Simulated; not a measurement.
Here is the system:

End structure of the (100) surface of silicon (in the relaxation 2 C–Si bonds formed; like top atoms buckled by 0.5 Å), 2 pairs of surface atoms bonded, C on one of 4 atoms under the surface, Cl on every dangling bond (bottom of the slab: built like the top, H on every dangling bond, free):

```yaml
crystal:
  lattice:
    - [7.73575, 0.00000, 0.00000]
    - [0.00000, 7.73575, 0.00000]
    - [0.00000, 0.00000, 32.00000]
  atoms:
    - { symbol: Si, position: [0.00000, 0.09356, 0.30264] }
    - { symbol: Si, position: [0.00000, 0.40592, 0.30245] }
    - { symbol: Si, position: [0.50000, 0.09375, 0.30236] }
    - { symbol: Si, position: [0.50000, 0.40600, 0.30233] }
    - { symbol: Si, position: [0.25014, 0.48671, 0.34037] }
    - { symbol: Si, position: [0.25049, 0.01328, 0.34054] }
    - { symbol: Si, position: [0.74986, 0.48671, 0.34037] }
    - { symbol: Si, position: [0.74951, 0.01328, 0.34054] }
    - { symbol: Si, position: [0.24987, 0.25035, 0.38690] }
    - { symbol: Si, position: [0.24976, 0.74971, 0.37994] }
    - { symbol: Si, position: [0.75013, 0.25035, 0.38690] }
    - { symbol: Si, position: [0.75024, 0.74971, 0.37994] }
    - { symbol: Si, position: [0.50000, 0.75051, 0.42413] }
    - { symbol: Si, position: [0.50000, 0.24946, 0.42807] }
    - { symbol: Si, position: [0.00000, 0.74996, 0.42415] }
    - { symbol: Si, position: [0.00000, 0.25017, 0.42811] }
    - { symbol: Si, position: [0.50000, 0.50000, 0.46887] }
    - { symbol: Si, position: [0.50000, 0.00000, 0.46887] }
    - { symbol: Si, position: [0.00000, 0.50000, 0.46887] }
    - { symbol: Si, position: [0.00000, 0.00000, 0.46887] }
    - { symbol: Si, position: [0.75000, 0.00000, 0.51161] }
    - { symbol: Si, position: [0.75000, 0.50000, 0.51161] }
    - { symbol: Si, position: [0.25000, 0.00000, 0.51161] }
    - { symbol: Si, position: [0.25000, 0.50000, 0.51161] }
    - { symbol: Si, position: [0.75377, 0.75231, 0.55649] }
    - { symbol: Si, position: [0.75523, 0.24854, 0.55232] }
    - { symbol: Si, position: [0.24623, 0.75231, 0.55649] }
    - { symbol: Si, position: [0.24477, 0.24854, 0.55232] }
    - { symbol: Si, position: [0.00000, 0.23581, 0.59650] }
    - { symbol: Si, position: [0.00000, 0.79027, 0.60227] }
    - { symbol: Si, position: [0.50000, 0.24545, 0.59086] }
    - { symbol: Si, position: [0.50000, 0.73793, 0.59846] }
    - { symbol: C, position: [0.00000, 0.02365, 0.63297] }
    - { symbol: Si, position: [0.00000, 0.50311, 0.63901] }
    - { symbol: Si, position: [0.50000, 0.00285, 0.63447] }
    - { symbol: Si, position: [0.50000, 0.47468, 0.63932] }
    - { symbol: Si, position: [0.24122, 0.38943, 0.67463] }
    - { symbol: Si, position: [0.21588, 0.07460, 0.66527] }
    - { symbol: Si, position: [0.75878, 0.38943, 0.67463] }
    - { symbol: Si, position: [0.78412, 0.07460, 0.66527] }
    - { symbol: H, position: [0.00000, 0.02481, 0.25870] }
    - { symbol: H, position: [0.00000, 0.47378, 0.25843] }
    - { symbol: H, position: [0.50000, 0.02500, 0.25843] }
    - { symbol: H, position: [0.50000, 0.47451, 0.25838] }
    - { symbol: Cl, position: [0.25170, 0.44158, 0.73820] }
    - { symbol: Cl, position: [0.21807, 0.95499, 0.72330] }
    - { symbol: Cl, position: [0.74830, 0.44158, 0.73820] }
    - { symbol: Cl, position: [0.78193, 0.95499, 0.72330] }
```

Set-up: 48 atoms, 15.8 Å thick at the start with caps and adatoms; mesh 4x4x1; 0.025 eV smearing; dipole correction on; 8 atoms held, the rest relaxed; held to the start's symmetry, so lower structures may exist; no spin, no spin-orbit, no U. It is one candidate, not shown to be the stable structure of the face.

### Question
What is the computed highest filled level below the top vacuum level (PBE)?

### Answer
5.96 eV

### Question
What is the computed gap of the slab on its k-mesh (PBE)?

### Answer
0.71 eV
